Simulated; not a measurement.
Consider a (001) superlattice of 6 layers of ZnO and 6 of ScN (both in the rock salt type), in-plane lattice that of ZnO; the cell holds Zn6O6Sc6N6 (ZnO held in this type, which need not be the stable form).

These are PBE (plane waves to 420 eV, PAW) values and carry that method's errors. Spin–orbit coupling is left out; PBE gaps are too small against experiment. Its k-point mesh 10×10×1, Fermi–Dirac width 0.01 eV.

Question: Predict its period and gap.

Answer: The period is 26.77 Å, the in-plane lattice vector comes out as 3.062 Å and the PBE gap of the superlattice over the mesh and listed points off it comes out as under 0.05 eV, a closing that PBE's small gaps can cause.
